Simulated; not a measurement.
An input (PBE, PAW, 420 eV (no SOC)):

Input:
```yaml
crystal:
  lattice:
    - [6.7612984124, 0, 0]
    - [3.3806492062, 5.8554561877, 0]
    - [3.3806492062, -1.9518187292, 1.4854389976]
  atoms:
    - { symbol: Ba, position: [0, 0, 0] }
basis: { ecutwfc: 420, ecutrho_ratio: 4, xc_grid: 2, fft_grid_basis: typed }
kpoints: { mp_grid: { grid: [19, 19, 19] } }
hamiltonian:
  xc: pbe
  dispersion: none
  pseudopotentials: { kind: paw }
scf: { occupations: { method: fermi_dirac, width: 0.1 } }
relax: { f_tol: 0.005, max_steps: 50, cell: { stress_tol: 0.01, fix: [a, b, gamma] } }
output: { forces: true, stress: true }
checkpoint: { write: state.ck, write_every: 1000 }
```

Question: Which symmetry and how many k-points will the program report, and about how many plane waves at Γ?

Answer: Space group R-3m (ITA 166) with 12 operations, k-points 670 of 6859, and 1139 plane waves at Γ.

Question: And the final pressure?

Answer: 0.85 GPa (compression positive).

The cells carry an imposed strain or load. Whether these cells are dynamically stable was not tested. The cell was made from Ba in the bcc (W type) structure (space group Im-3m, No. 229) by this change: biaxial strain −4.84 %, plane normal [111], relaxed out of plane.
